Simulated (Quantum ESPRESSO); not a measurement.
## Worked example: self-consistent single point of CaCo₂Ge₂ (I4/mmm, 5 atoms in the cell) in Quantum ESPRESSO

Method of the run: LDA (PZ), PSlibrary ultrasoft (LDA) pseudopotentials (plane waves; Quantum ESPRESSO).

This input was run:

```fortran
&control
   calculation = 'scf',
   prefix = 'Ca(CoGe)2',
   outdir = './tmp/',
   pseudo_dir = './',
   tprnfor = .true.,
   tstress = .true.,
/
&system
   ibrav = 7,
   celldm(1) = 7.576206831,
   celldm(3) = 2.60805865374,
   nat = 5,
   ntyp = 3,
   ecutwfc = 55,
   ecutrho = 330,
   occupations = 'smearing',
   smearing = 'fermi-dirac',
   degauss = 0.0036749,
/
&electrons
   conv_thr = 1.0e-11,
   mixing_beta = 0.7,
/
ATOMIC_SPECIES
Ca    40.0780  Ca.pz-spn-rrkjus_psl.1.0.0.UPF
Co    58.9332  Co.pz-n-rrkjus_psl.1.0.0.UPF
Ge    72.6300  Ge.pz-n-rrkjus_psl.1.0.0.UPF
ATOMIC_POSITIONS angstrom
Ca    0.000000000    0.000000000    0.000000000
Co    0.000000000    2.004578000    2.614028500
Co   -2.004578000    0.000000000    2.614028500
Ge    0.000000000    0.000000000    3.838439449
Ge    0.000000000    0.000000000    6.617674551
K_POINTS automatic
7 7 7  0 0 0
```

Output, abridged:

```
     file Ca.pz-spn-rrkjus_psl.1.0.0.UPF: wavefunction(s)  3S renormalized
     file Co.pz-n-rrkjus_psl.1.0.0.UPF: wavefunction(s)  3D renormalized
     G-vector sticks info
     --------------------
     sticks:   dense  smooth     PW     G-vecs:    dense   smooth      PW
     Sum        2101    1405    419                57397    31255    5121

     bravais-lattice index     =            7
     lattice parameter (alat)  =       7.5762  a.u.
     unit-cell volume          =     567.0780 (a.u.)^3
     number of atoms/cell      =            5
     number of atomic types    =            3
     number of electrons       =        36.00
     number of Kohn-Sham states=           22
     kinetic-energy cutoff     =      55.0000  Ry
     charge density cutoff     =     330.0000  Ry
     scf convergence threshold =      1.0E-11
     mixing beta               =       0.7000
     number of iterations used =            8  plain     mixing
     Exchange-correlation= LDA
                           (   1   1   0   0   0   0   0)

     crystal axes: (cart. coord. in units of alat)
               a(1) = (   0.500000  -0.500000   1.304029 )
               a(2) = (   0.500000   0.500000   1.304029 )
               a(3) = (  -0.500000  -0.500000   1.304029 )

     reciprocal axes: (cart. coord. in units 2 pi/alat)
               b(1) = (  1.000000 -1.000000  0.000000 )
               b(2) = (  0.000000  1.000000  0.383427 )
               b(3) = ( -1.000000  0.000000  0.383427 )

     ./Ca.pz-spn-rrkjus_psl.1.0.0.UPF
     Pseudo is Ultrasoft + core correction, Zval = 10.0
     Using radial grid of 1169 points,  6 beta functions with:
     Q(r) pseudized with 0 coefficients

     ./Co.pz-n-rrkjus_psl.1.0.0.UPF
     Pseudo is Ultrasoft + core correction, Zval =  9.0
     Using radial grid of 1193 points,  6 beta functions with:
     Q(r) pseudized with 0 coefficients

     ./Ge.pz-n-rrkjus_psl.1.0.0.UPF
     Pseudo is Ultrasoft + core correction, Zval =  4.0
     Using radial grid of 1207 points,  4 beta functions with:
     Q(r) pseudized with 0 coefficients

     atomic species   valence    mass     pseudopotential
     Ca               10.00    40.07800     Ca( 1.00)
     Co                9.00    58.93320     Co( 1.00)
     Ge                4.00    72.63000     Ge( 1.00)

     16 Sym. Ops., with inversion, found

   Cartesian axes

     site n.     atom                  positions (alat units)
         1        Ca     tau(   1) = (   0.0000000   0.0000000   0.0000000  )
         2        Co     tau(   2) = (   0.0000000   0.5000000   0.6520147  )
         3        Co     tau(   3) = (  -0.5000000   0.0000000   0.6520147  )
         4        Ge     tau(   4) = (   0.0000000   0.0000000   0.9574183  )
         5        Ge     tau(   5) = (   0.0000000   0.0000000   1.6506403  )

     number of k points=    40  Fermi-Dirac smearing, width (Ry)=  0.0037
                       cart. coord. in units 2pi/alat
        k(    1) = (   0.0000000   0.0000000   0.0000000), wk =   0.0058309
        k(    2) = (  -0.1428571   0.0000000   0.0547753), wk =   0.0466472
        k(    3) = (  -0.2857143   0.0000000   0.1095506), wk =   0.0466472
   [... 37 lines left out ...]

     Dense  grid:    57397 G-vectors     FFT dimensions: (  72,  72,  72)

     Smooth grid:    31255 G-vectors     FFT dimensions: (  54,  54,  54)

     Initial potential from superposition of free atoms

     starting charge      35.9941, renormalised to      36.0000

     Self-consistent Calculation

     iteration #  1     ecut=    55.00 Ry     beta= 0.70
     Davidson diagonalization with overlap
     ethr =  1.00E-02,  avg # of iterations =  2.0

     total energy              =    -248.96145454 Ry
     estimated scf accuracy    <       2.25083387 Ry

     iteration #  2     ecut=    55.00 Ry     beta= 0.70
     Davidson diagonalization with overlap
     ethr =  6.25E-03,  avg # of iterations = 13.8

     total energy              =    -244.21127292 Ry
     estimated scf accuracy    <     113.50109947 Ry

     iteration #  3     ecut=    55.00 Ry     beta= 0.70
     Davidson diagonalization with overlap
     ethr =  6.25E-03,  avg # of iterations = 10.9

     total energy              =    -250.39472893 Ry
     estimated scf accuracy    <       2.89409435 Ry

   [... 17 blocks of this kind left out ...]

     iteration # 21     ecut=    55.00 Ry     beta= 0.70
     Davidson diagonalization with overlap
     ethr =  3.35E-13,  avg # of iterations =  3.3

     total energy              =    -250.77548401 Ry
     estimated scf accuracy    <          1.3E-11 Ry

     iteration # 22     ecut=    55.00 Ry     beta= 0.70
     Davidson diagonalization with overlap
     ethr =  1.00E-13,  avg # of iterations =  4.3

     End of self-consistent calculation

          k = 0.0000 0.0000 0.0000 (  3911 PWs)   bands (ev):

   -31.1079 -12.3961 -12.3961 -12.3384  -1.8055   1.5190   4.2178   6.3946
     6.3946   6.5645   6.7893   7.5318   7.5318   8.2125   8.4177   8.5974
     8.9039   8.9039   9.0706  10.2444  11.8186  11.8186

          k =-0.1429 0.0000 0.0548 (  3902 PWs)   bands (ev):

   -31.1070 -12.4125 -12.3943 -12.3368  -1.6201   1.4131   4.4371   6.1577
     6.3723   6.6477   6.9014   7.1996   7.4174   8.1787   8.4306   8.5094
     8.5716   8.6790   9.5475   9.9090  11.4130  11.7991

   [... 38 blocks of this kind left out ...]

     the Fermi energy is     9.1751 ev

!    total energy              =    -250.77548401 Ry
     estimated scf accuracy    <          3.2E-13 Ry
     smearing contrib. (-TS)   =      -0.00133302 Ry
     internal energy E=F+TS    =    -250.77415100 Ry

     The total energy is F=E-TS. E is the sum of the following terms:
     one-electron contribution =     -59.89598400 Ry
     hartree contribution      =      59.62765675 Ry
     xc contribution           =     -89.70612126 Ry
     ewald contribution        =    -160.79970249 Ry

     convergence has been achieved in  22 iterations

     Forces acting on atoms (cartesian axes, Ry/au):

     atom    1 type  1   force =     0.00000000    0.00000000   -0.00000000
     atom    2 type  2   force =    -0.00000000    0.00000000    0.00000000
     atom    3 type  2   force =    -0.00000000   -0.00000000    0.00000000
     atom    4 type  3   force =     0.00000000    0.00000000   -0.01310069
     atom    5 type  3   force =     0.00000000    0.00000000    0.01310069

     Total force =     0.018527     Total SCF correction =     0.000000

          total   stress  (Ry/bohr**3)                   (kbar)     P=     -100.86
  -0.00070405   0.00000000   0.00000000         -103.57        0.00        0.00
   0.00000000  -0.00070405   0.00000000            0.00     -103.57        0.00
   0.00000000   0.00000000  -0.00064890            0.00        0.00      -95.46

   JOB DONE.
```

The run converged in 22 iterations.

The starting cell comes from a database of computed structures (which also holds hypothetical and non-ambient phases and stackings), without a prior relaxation at this level. Its lattice was rescaled by a random factor within 2.5 % of one. Spin polarisation is off. With a pressure of about -10 GPa the cell is away from its equilibrium volume at this level.

Cost on one core of a shared machine: roughly 3 min.
